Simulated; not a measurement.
A periodic model of amorphous In24O37Ca:

```
CaIn24O37
1.0
    9.61236    -0.15717    -0.03011
   -0.15717    10.00684    -0.05246
   -0.03011    -0.05246     9.14484
In O Ca
24 37 1
Direct
  0.47602   0.17686   0.92970
  0.15763   0.07100   0.07003
  0.89214   0.77231   0.03089
  0.12743   0.88225   0.37649
  0.62195   0.29498   0.34911
  0.48956   0.69874   0.34876
  0.98060   0.41830   0.15773
  0.53623   0.83468   0.97010
  0.44669   0.54518   0.74297
  0.43257   0.03397   0.26526
  0.35848   0.89213   0.64755
  0.74949   0.92523   0.31610
  0.32136   0.39858   0.18825
  0.00902   0.04382   0.68250
  0.99400   0.21288   0.40957
  0.34954   0.25530   0.56555
  0.20532   0.68230   0.03896
  0.82901   0.57437   0.41425
  0.68019   0.02785   0.65233
  0.73795   0.35355   0.72302
  0.68098   0.50543   0.04521
  0.81486   0.15322   0.02382
  0.95406   0.72587   0.68139
  0.20735   0.55543   0.47585
  0.13200   0.20156   0.59281
  0.13264   0.39287   0.34351
  0.56554   0.36551   0.56896
  0.55087   0.87337   0.74261
  0.84447   0.37286   0.95835
  0.70035   0.73828   0.42341
  0.98161   0.20392   0.17378
  0.54777   0.48441   0.22762
  0.09724   0.83987   0.13871
  0.20811   0.06704   0.28833
  0.69651   0.69378   0.95007
  0.39486   0.66054   0.56394
  0.83208   0.36894   0.34994
  0.26437   0.43529   0.66732
  0.40240   0.25158   0.34128
  0.29168   0.25675   0.00827
  0.94149   0.99123   0.42201
  0.03384   0.68063   0.46041
  0.35527   0.87847   0.41541
  0.37922   0.68752   0.90626
  0.55817   0.41522   0.87042
  0.29933   0.61330   0.26109
  0.03162   0.68870   0.88588
  0.14206   0.87997   0.63501
  0.62112   0.06435   0.42668
  0.84584   0.19273   0.61150
  0.15796   0.47590   0.03674
  0.55207   0.85379   0.20160
  0.02573   0.12122   0.89841
  0.84893   0.90184   0.72669
  0.80677   0.95071   0.09588
  0.86513   0.59706   0.17841
  0.61350   0.18588   0.13883
  0.40910   0.10568   0.70519
  0.38111   0.99482   0.02463
  0.67613   0.15462   0.84011
  0.84813   0.53388   0.64198
  0.11470   0.33756   0.83594
```

Methods: PBE, scalar-relativistic without spin-orbit coupling; r2SCAN, scalar-relativistic without spin-orbit coupling; HSE06, scalar-relativistic without spin-orbit coupling. Neutral PBE cell, which sets geometry, pressure and energy: sampling: a 2×2×2 Γ-centred mesh; Fermi-Dirac width 0.02 eV; no spin polarisation. Exact exchange is cut at the faces of this 9 Å cell, which leaves hybrid gaps a finite-size error.

Preparation: random packing, a CHGNet melt and quench, and a DFT relaxation. O atoms were pushed apart during the dynamics, to hinder bonds among them. The hot cell started wider than the set density and was brought back towards it in steps. It is the lowest in DFT energy of 2 quenches. It is a model cell: composition and starting density were chosen by hand, and all elements were melted together. No dispersion term was used. Cooling ran many orders faster than in experiment, which tends to leave more defects and strain. A cell of this size samples the disorder only roughly. The volume was held where the preparation left it and the shape relaxed.

### Question
Give the pressure, the energy against reference phases and the spacing of the highest filled and lowest empty levels.

### Answer

```json
{
  "Pressure on a 2×2×2 Γ-centred mesh": "-0.24 GPa",
  "Largest force and stress component on that mesh (the relaxation ran on the zone centre alone)": "0.07 eV/Å and 0.3 GPa",
  "Energy relative to bixbyite In2O3 + rock-salt CaO (lowest mix at this level among the phases computed, not always the ambient ones)": "155 meV/atom",
  "Level gap on a 2×2×2 Γ-centred mesh (PBE)": "0.50 eV",
  "Level gap at the zone centre (PBE)": "0.53 eV",
  "Level gap at the zone centre (r2SCAN)": "0.94 eV",
  "Level gap at the zone centre (HSE06)": "1.86 eV",
  "Distance between the nearest levels spread over more than a fifth of the atoms or a third of the atoms of their main element (six at least) (PBE, zone centre)": "0.60 eV"
}
```

### Question
At PBE and the zone centre, how localised are the states just below and above the Fermi level (participation number: the atoms over which a state spreads)?

### Answer
The highest filled state is spread over 7.5 atoms' worth, largest on O34, with weights by element (charge in smoothed Voronoi cells) O 0.94, In 0.06, Ca 0.00. The lowest empty state is spread over 59.1 atoms' worth, largest on O34, with weights by element (charge in smoothed Voronoi cells) O 0.57, In 0.42, Ca 0.01.

At PBE the levels at the filled edge of the gap are localised (band-tail or defect states).

Cut-offs for bonds: In-In 3.12 Å, In-O 2.86 Å, In-Ca 3.50 Å, O-O 1.58 Å, O-Ca 2.90 Å, Ca-Ca 3.87 Å. Two cations that share two anions don't count as bonded, nor two that share one unless they lie closer than In-In 3.04 Å, In-Ca 3.40 Å, Ca-Ca 3.77 Å.

Added carriers, by PBE, scalar-relativistic without spin-orbit coupling on the zone centre alone. Charged cells keep the cell fixed and stand in a uniform background, with no image correction, at a width of 0.01 eV; where the count is odd the moment is locked at 1 μB, unless the neutral cell bore moments. Each starts from the undistorted neutral geometry alone. PBE's self-interaction favours spread-out carriers, so it can miss traps that a hybrid finds.

### Question
What happens at PBE when the cell takes an extra electron and the atoms relax?

### Answer
Relaxation lowers the charged cell by 0.01 eV. The largest moves are O38 0.01 Å, O45 0.01 Å, In19 0.01 Å, O60 0.01 Å. The level that holds the added charge spreads over 59.0 atoms' worth, most on O34 (weight 0.03): a carrier spread over the cell. No bond crosses its cut-off with a change of over 0.15 Å (metal-metal contacts aside). Made neutral again at that geometry, the cell lies +0.00 eV from the neutral start (a closed shell was imposed there, with levels 0.52 eV apart, so this is an upper bound).

### Question
What happens at PBE when the cell takes a hole and the atoms relax?

### Answer
Relaxation lowers the charged cell by 0.14 eV. The largest moves are O39 0.14 Å, O34 0.14 Å, O33 0.13 Å, In10 0.13 Å. The level that was emptied spreads over 4.6 atoms' worth, most on O34 (weight 0.37): a localised (trapped) carrier, which neighbours of that atom can share. No bond crosses its cut-off with a change of over 0.15 Å (metal-metal contacts aside). Made neutral again at that geometry, the cell lies +0.40 eV from the neutral start (a closed shell was imposed there, with levels 0.08 eV apart, so this is an upper bound).
